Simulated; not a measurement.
Worked example: self-consistent single point of LaZnGa (P6_3/mmc, 6 atoms in the cell) in the unnamed code.

Method: LDA (PW92), PAW files made with PBE (plane waves; the unnamed code).

```
CELL_PARAMETERS angstrom
      4.49206     0.00000     0.00000
     -2.24603     3.89024     0.00000
      0.00000     0.00000     8.04708
ATOMIC_POSITIONS crystal
  La 0.00000 0.00000 0.50000
  La 0.00000 0.00000 0.00000
  Zn 0.33333 0.66667 0.75000
  Zn 0.66667 0.33333 0.25000
  Ga 0.33333 0.66667 0.25000
  Ga 0.66667 0.33333 0.75000
```

Reference input (self-consistent single point, DFT, PBEsol, plane waves, PAW files made with PBE): kpoints.mp_grid.grid = 6 6 3; hamiltonian.xc = pbesol; hamiltonian.pseudopotentials = {kind: paw} (the program's default PAW files); scf.occupations.method = gaussian; scf.occupations.width = 0.1 eV. This run's input differs from it in these lines:

Unnamed-code input:
```diff
@@ -16,3 +16,3 @@
 hamiltonian:
-  xc: pbesol
+  xc: lda
   pseudopotentials: { paw: { folder: ./paw }, kind: paw }
```

The program printed (abridged):

```
SCF iter   1: F=—  HF=-26064.241918 eV  |F-HF|=—  |Δ(HF+E_count)|=         —  Δρ=7.69e-2  dr2=8.41e0  ethr=3.10e-3  ⟨swp⟩=6.2  Hψ=2525  notcnv=0
all-band conjugate gradients solve this SCF's bands
preconditioner: auto → Kerker (q_TF=auto, 2.440 Å⁻¹)
SCF iter   2: F=—  HF=-26062.558124 eV  |F-HF|=—  |Δ(HF+E_count)|=    1.68e0  Δρ=3.13e-2  dr2=7.14e-1  ethr=3.10e-3  ⟨swp⟩=4.9  Hψ=1446  notcnv=0  defer=34
   [... lines left out ...]
SCF iter   7: F=—  HF=-26062.103601 eV  |F-HF|=—  |Δ(HF+E_count)|=   1.28e-4  Δρ=2.28e-4  dr2=7.51e-5  ethr=9.64e-7  ⟨swp⟩=2.0  Hψ=846  notcnv=0  defer=32
SCF iter   8: F=—  HF=-26062.103624 eV  |F-HF|=—  |Δ(HF+E_count)|=   2.25e-5  Δρ=9.74e-5  dr2=1.35e-5  ethr=1.04e-7  ⟨swp⟩=2.0  Hψ=809  notcnv=0  defer=32
SCF iter   9: F=—  HF=-26062.103621 eV  |F-HF|=—  |Δ(HF+E_count)|=   2.52e-6  Δρ=1.16e-5  dr2=3.74e-7  ethr=1.88e-8  ⟨swp⟩=2.0  Hψ=836  notcnv=0  defer=32
SCF iter  10: F=-26062.103621 eV  HF=-26062.103621 eV  |F-HF|=3.58e-8  |Δ(HF+E_count)|=   7.13e-8  Δρ=3.28e-6  dr2=3.80e-8  ethr=1.39e-10  ⟨swp⟩=14.4  Hψ=3541  notcnv=0
SCF 1 converged in 10 iterations: F = -26062.103621 eV  dr2 = 3.80e-8
Free energy (F): -26062.103621 eV
Internal energy: -26062.089527 eV  (E = F + TS)
E sigma→0 (E₀):  -26062.096574 eV
Entropy (-TS):   -0.014095 eV (-2.349 meV/atom)
Fermi energy:    10.030685 eV
--- Forces (eV/Å), atoms counted from 1 ---
  atom   1  La    -0.00000000     0.00000000    -0.00000000
   [... zero for the other atoms too ...]
--- Stress (GPa, compression-positive) ---
       -4.784208      -0.000000       0.000000
       -0.000000      -4.784208       0.000000
        0.000000       0.000000      -4.485859
  P = ⅓ Tr σ = -4.6848 GPa (-46.848 kbar)
  The stress holds the Pulay correction. Without it, at fixed plane waves, as pw.x and ABINIT print it: P = -4.7044 GPa
```

The run converged in 10 iterations. Against the reference run the pressure goes from -2.49 to -4.68 GPa.

The starting cell comes from a database of computed structures (which also holds hypothetical and non-ambient phases and stackings), without a prior relaxation at this level. With a pressure of about -5 GPa the cell is away from its equilibrium volume at this level. The unnamed code's pressure includes its estimate of the finite-basis (Pulay) stress.
